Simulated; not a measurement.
Worked example: zone-centre phonon calculation of NbAl3 (I4/mmm, 4 atoms in the cell).

Computed with LDA (PW92), PAW files made with PBE (plane waves).

```xyz
4
Lattice="-1.9544 1.9544 4.3762 1.9544 -1.9544 4.3762 1.9544 1.9544 -4.3762" Properties=species:S:1:pos:R:3 pbc="T T T"
Al     0.0000     0.0000     4.3762
Al     0.0000     1.9544     2.1881
Al     1.9544     0.0000     2.1881
Nb     0.0000     0.0000     0.0000
```

Reference input (self-consistent single point, DFT, PBEsol, plane waves, PAW files made with PBE): kpoints.mp_grid.grid = 12 12 12; hamiltonian.xc = pbesol; hamiltonian.pseudopotentials = {kind: paw} (an earlier, softer set of the program's PAW files); scf.occupations.method = fermi_dirac; scf.occupations.width = 0.01 Ry. This run's input differs from it in these lines:

Input:
```diff
@@ -13,3 +13,3 @@
 hamiltonian:
-  xc: pbesol
+  xc: lda
   pseudopotentials: { paw: { folder: ./paw }, kind: paw }
@@ -17,6 +17,4 @@
   occupations: { method: fermi_dirac, width: 0.01 Ry }
-output:
-  forces: true
-  eigenvalues: true
-  stress: true
+phonons:
+  method: dfpt
```

Log, with long lists cut:

```
SCF iter   1: F=—  HF=-5983.780506 eV  |F-HF|=—  |Δ(HF+E_count)|=         —  Δρ=5.58e-2  dr2=3.40e0  ethr=3.10e-3  ⟨swp⟩=5.5  Hψ=25170  notcnv=0
all-band conjugate gradients solve this SCF's bands
preconditioner: auto → Kerker (q_TF=auto, 2.267 Å⁻¹)
SCF iter   2: F=—  HF=-5982.936606 eV  |F-HF|=—  |Δ(HF+E_count)|=   8.44e-1  Δρ=2.26e-2  dr2=3.10e-1  ethr=3.10e-3  ⟨swp⟩=2.4  Hψ=11112  notcnv=0
   [... lines left out ...]
SCF iter   9: F=—  HF=-5982.812724 eV  |F-HF|=—  |Δ(HF+E_count)|=  1.20e-10  Δρ=1.45e-7  dr2=1.63e-11  ethr=2.72e-12  ⟨swp⟩=2.5  Hψ=6875  notcnv=0
SCF iter  10: F=-5982.812724 eV  HF=-5982.812724 eV  |F-HF|=1.82e-12  |Δ(HF+E_count)|=  1.82e-12  Δρ=1.66e-8  dr2=3.22e-13  ethr=1.00e-12  ⟨swp⟩=4.6  Hψ=15711  notcnv=0
the search or the solves at the SCF's close seem to have found levels that the self-consistency loop had missed (the run counts 1) …
SCF 1 converged in 10 iterations: F = -5982.812724 eV  dr2 = 3.22e-13
DFPT response loops at Γ: preconditioner auto → Kerker (q_TF=auto, 2.267 Å⁻¹) (partly filled bands, converged f_vac=0.000) …
Free energy (F): -5982.812724 eV
Internal energy: -5982.768330 eV  (E = F + TS)
E sigma→0 (E₀):  -5982.790527 eV
Entropy (-TS):   -0.044394 eV (-11.098 meV/atom)
Fermi energy:    10.459937 eV
--- Phonons (Γ-DFPT): 6 representative perturbations + reference, on 280 of 1728 k-points (Σ response iterations 18) ---
  k mesh reduced under 4 symmetry operations, with k and −k counted as one. Each operation leaves every solved displacement unchanged or reverses it
  ASR residual: 3.806e-4 → 0.000e0 eV/Å²; symmetrization residual: 4.571e-6 eV/Å²
  ASR residual per site (eV/Å²): 5.42e-6 1.09e-6 1.09e-6 3.81e-4
  Γ frequencies (cm⁻¹): 0.00 0.00 0.00 151.36 188.78 188.78 242.97 267.91 294.96 294.96 311.46 311.46
  non-analytic LO–TO correction: not included (Born effective charges unavailable; polar crystals: no LO–TO splitting at Γ)
```

The run converged in 10 iterations. 

Summary of the result:
* **Free energy E − TS (on the zero of these files)**: -5982.8127 eV
* **Fermi level (on the code's own zero)**: 10.46 eV
* **Zone-centre frequencies (cm⁻¹; negative means imaginary)**: 0, 0, 0, 151, 189, 189, 243, 268, 295, 295, 311, 311

The starting cell comes from a database of computed structures (which also holds hypothetical and non-ambient phases and stackings), without a prior relaxation at this level. Its lattice was rescaled by a random factor within 2.5 % of one. Spin polarisation is off.

Cost on one core of a shared machine: roughly 5 min.
